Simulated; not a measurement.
Consider B (space group I4_132, No. 214; a = 4.6330 Å; a hypothetical phase, not in the database extracts checked).

The change: an isotropic linear strain of +0.21 %, atoms relaxed at fixed cell.

Levels (PAW): PBEsol (420 eV, no spin-orbit coupling); r2SCAN (500 eV, without spin-orbit coupling).

The geometry is relaxed with PBEsol.

| Property | Result |
|---|---|
| PBEsol lowest conduction level above the VBM at special points | Γ 1.44 eV; N 2.82 eV; P 3.36 eV; H 4.59 eV |
| PBEsol gap character | indirect, P–H (20 % along) → Γ–P (20 % along) |
| PBEsol smallest direct gap | 2.63 eV |
| PBEsol pressure | -0.68 GPa |

Task: How does going to r2SCAN change the lowest conduction level above the VBM at special points, gap character, smallest direct gap and pressure?

Result: The lowest conduction level above the VBM at special points goes from Γ 1.44 eV; N 2.82 eV; P 3.36 eV; H 4.59 eV to Γ 1.80 eV; N 3.16 eV; P 3.82 eV; H 5.34 eV; the gap character stays indirect, P–H (20 % along) → Γ–P (20 % along); the smallest direct gap increases by 0.38 eV, from 2.63 eV to 3.01 eV; the pressure rises by 0.44 GPa, from -0.68 GPa to -0.24 GPa.

Single points use the geometry relaxed with PBEsol. Their cutoffs differ, which shifts pressures a little. Stability against distortions was not tested.
